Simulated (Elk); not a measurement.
Elk run on Be (P-1, 2 atoms in the cell): self-consistent single point

Method of the run: PBE, all-electron FP-LAPW, Elk's shipped species files, default APW+lo basis run with Elk 10.2.4.

The input file:

```
tasks
  0

xctype
  20

stype
  0

swidth
  0.00999582

maxscl
  100

avec
    4.2798139173    0.0000000035    0.0000000000
   -2.1399069617    3.7064275741    0.0000000000
    0.0000000000    0.0000000000    6.7540701420

sppath
  './'

atoms
  1
  'Be.in'
  2
  0.3327900000  0.6698070000  0.7503390000    0.0 0.0 0.0
  0.6672100000  0.3301930000  0.2496610000    0.0 0.0 0.0

ngridk
  13 13 8
```

Output, abridged:

```
│ Elk code version 10.2.4 │

All units are atomic (Hartree, Bohr, etc.)

│ Ground-state run starting from atomic densities │

Lattice vectors :
   4.279813917      0.3500000000E-08   0.000000000
  -2.139906962       3.706427574       0.000000000
   0.000000000       0.000000000       6.754070142

Unit cell volume      :    107.1386011
Brillouin zone volume :    2.315227293

Muffin-tin inner radius fraction :   0.1000000000E-01

Nuclei treated as point charges

Species :    1 (Be)
 parameters loaded from : Be.in
 name : beryllium
 nuclear charge    :   -4.000000000
 electronic charge :    4.000000000
 atomic mass :    16428.20279
 muffin-tin radius :    1.800000000
 number of radial points in muffin-tin :    297
 atomic positions (lattice), magnetic fields (Cartesian) :
   1 :   0.33279000  0.16980700  0.25033900    0.00000000  0.00000000  0.00000000
   2 :  -0.33279000 -0.16980700 -0.25033900    0.00000000  0.00000000  0.00000000

Total number of atoms per unit cell :    2

Spin treatment :
 spin-unpolarised

Number of Bravais lattice symmetries :   24
Number of crystal symmetries         :    2
Crystal has inversion symmetry
Real symmetric eigensolver will be used

k-point grid :     13    13     8
k-point offset :    0.000000000       0.000000000       0.000000000
k-point set is reduced with full crystal symmetry group
Total number of k-points :      677

Muffin-tin radius times maximum |G+k| :    7.000000000
 using average radius
Maximum |G+k| for APW functions       :    3.888888889
Maximum (1/2)|G+k|²                   :    7.561728395
Maximum |G| for potential and density :    12.00000000
 potential will be trimmed for |G| > 2 gkmax
Constant for pseudocharge density :    5
Radial integration step length :    4

G-vector grid sizes :     18    18    27
Number of G-vectors :     3091

Maximum angular momentum used for
 APW functions                      :    8
 outer part of muffin-tin           :    6
 inner part of muffin-tin           :    1

Total nuclear charge    :   -8.000000000
Total core charge       :    4.000000000
Total valence charge    :    4.000000000
Total excess charge     :    0.000000000
Total electronic charge :    8.000000000

Effective Wigner radius, rₛ :    1.473179924

Number of empty states         :    8
Total number of valence states :   10
Total number of core states    :    4

Total number of local-orbitals :    8

Exchange-correlation functional :     20     0     0
 Perdew-Burke-Ernzerhof, Phys. Rev. Lett. 77, 3865 (1996)
 gradient requirement :    1
 generalised gradient approximation (GGA)

Smearing type :    0
 Gaussian
Smearing width :   0.9995820000E-02
Effective electronic temperature (K) :    3156.430308

Mixing type :    3
 Broyden mixing, J. Phys. A: Math. Gen. 17, L317 (1984)

Kohn-Sham potential initialised from atomic data

│ Self-consistent loop started │
│ Loop number : 1 │
 total energy                :     -29.7841894792
│ Loop number : 2 │
 total energy                :     -29.7822731008
RMS change in Kohn-Sham potential (target) :    12.34752964     (  0.1000000000E-05)
Absolute change in total energy (target)   :   0.1916378349E-02 (  0.1000000000E-03)
│ Loop number : 3 │
 total energy                :     -29.6767245675
RMS change in Kohn-Sham potential (target) :    6.250500779     (  0.1000000000E-05)
Absolute change in total energy (target)   :   0.1060276279     (  0.1000000000E-03)
│ Loop number : 4 │
 total energy                :     -29.6032189532
RMS change in Kohn-Sham potential (target) :    2.165008884     (  0.1000000000E-05)
Absolute change in total energy (target)   :   0.1000125213     (  0.1000000000E-03)
│ Loop number : 5 │
 total energy                :     -29.5730282467
RMS change in Kohn-Sham potential (target) :   0.5831348749     (  0.1000000000E-05)
Absolute change in total energy (target)   :   0.5519383680E-01 (  0.1000000000E-03)
│ Loop number : 6 │
 total energy                :     -29.5633472620
RMS change in Kohn-Sham potential (target) :   0.1301057849     (  0.1000000000E-05)
Absolute change in total energy (target)   :   0.2347944392E-01 (  0.1000000000E-03)
│ Loop number : 7 │
 total energy                :     -29.5600935027
RMS change in Kohn-Sham potential (target) :   0.1223999890E-01 (  0.1000000000E-05)
Absolute change in total energy (target)   :   0.9123620259E-02 (  0.1000000000E-03)
│ Loop number : 8 │
 total energy                :     -29.5595074578
RMS change in Kohn-Sham potential (target) :   0.4919686932E-02 (  0.1000000000E-05)
Absolute change in total energy (target)   :   0.2866950016E-02 (  0.1000000000E-03)
│ Loop number : 9 │
 total energy                :     -29.5591209056
RMS change in Kohn-Sham potential (target) :   0.6369285186E-03 (  0.1000000000E-05)
Absolute change in total energy (target)   :   0.1103289662E-02 (  0.1000000000E-03)
│ Loop number : 10 │
 total energy                :     -29.5591027580
RMS change in Kohn-Sham potential (target) :   0.3037539966E-03 (  0.1000000000E-05)
Absolute change in total energy (target)   :   0.2939700638E-03 (  0.1000000000E-03)
│ Loop number : 11 │
 total energy                :     -29.5590926577
RMS change in Kohn-Sham potential (target) :   0.6880743944E-05 (  0.1000000000E-05)
Absolute change in total energy (target)   :   0.8359279632E-04 (  0.1000000000E-03)
│ Loop number : 12 │
 total energy                :     -29.5590927554
RMS change in Kohn-Sham potential (target) :   0.3606918609E-05 (  0.1000000000E-05)
Absolute change in total energy (target)   :   0.2080054904E-04 (  0.1000000000E-03)
│ Loop number : 13 │
 total energy                :     -29.5590930562
RMS change in Kohn-Sham potential (target) :   0.3893011216E-06 (  0.1000000000E-05)
Absolute change in total energy (target)   :   0.4899307445E-05 (  0.1000000000E-03)
Convergence targets achieved

│ Loop number : 14 │

Energies :
 Fermi                       :     0.263131655278
 sum of eigenvalues          :     -13.3235165098
 electron kinetic            :      29.3373807284
 core electron kinetic       :      26.8464121588
 Coulomb                     :     -53.0430360494
 Coulomb potential           :     -35.1637404216
 nuclear-nuclear             :     -10.0043237737
 electron-nuclear            :     -50.9136841299
 Hartree                     :      7.87497185412
 Madelung                    :     -35.4611658386
 xc potential                :     -7.49715681655
 exchange                    :     -5.58553031442
 correlation                 :    -0.267907448627
 total energy                :     -29.5590930841

Density of states at Fermi energy :    4.279736894
 (states/Hartree/unit cell)

Estimated indirect band gap :   0.6251545760E-02
 from k-point     36 to k-point     84
Estimated direct band gap   :   0.4490060227E-01
 at k-point    481

Charges :
 core                        :    4.000000000
 valence                     :    4.000000000
 interstitial                :    2.197368806
 muffin-tins (core leakage)
  species :    1 (Be)
   atom    1                 :    2.901315597     (  0.1169774806E-02)
   atom    2                 :    2.901315597     (  0.1169774806E-02)
 total in muffin-tins        :    5.802631194
 total calculated charge     :    7.997286311
 total charge                :    8.000000000
 error                       :   0.2713689405E-02

│ Self-consistent loop stopped │
```

The run converged in 14 iterations. The count includes the last loop, which Elk runs after its targets are met.

The starting cell comes from a database of computed structures (which also holds hypothetical and non-ambient phases and stackings), without a prior relaxation at this level. Its atoms were displaced at random from the sites of space group no. 194. Values depend on the basis (sphere radii, cutoffs, local orbitals), which need not be converged. The log's line on a gap gives a spacing of levels on this mesh, which the program prints for metals too.

Cost on one core of a shared machine: roughly 2 min.
